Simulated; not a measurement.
A computed series for PtTe2: stacking variants

Base system: PtTe₂ (space group P-3m1, No. 164; a = 4.052 Å, c = 5.096 Å; layered).

Each stacking is fully relaxed; a/√3 is a third of the long diagonal of a hexagonal layer's cell, and shifts in brackets are in units of the in-plane vectors.

The values are results of PBE-D3(BJ), no spin-orbit coupling, not measurements.

Notes on the quantities. energy relative to the base: σ→0; to 0.01 eV only: unlike meshes or grids.

```tsv
case	energy relative to the base	shortest interatomic distance	density
base	0.00 eV/atom	2.706 Å	10.32 g/cm³
two layers a cell, second shifted by a/√3 one way, start P-3m1	+0.10 eV/atom	2.689 Å	9.10 g/cm³
two layers a cell, second turned by 180° and not shifted, start P6_3/mmc	+0.14 eV/atom	2.695 Å	8.52 g/cm³
one layer a cell, next layer shifted by a/√3 one way (its lower Te above the Pt of the layer below), start R-3m	+0.07 eV/atom	2.693 Å	9.62 g/cm³
one layer a cell, next layer shifted by a/√3 the other way (Te directly above Te across the gap), start R-3m	+0.14 eV/atom	2.696 Å	8.58 g/cm³
two layers a cell, second turned by 180° and shifted by a/√3 one way, start P6_3mc	+0.04 eV/atom	2.695 Å	9.86 g/cm³
```

Whether these cells are dynamically stable was not tested. The final runs are not spin-polarised.
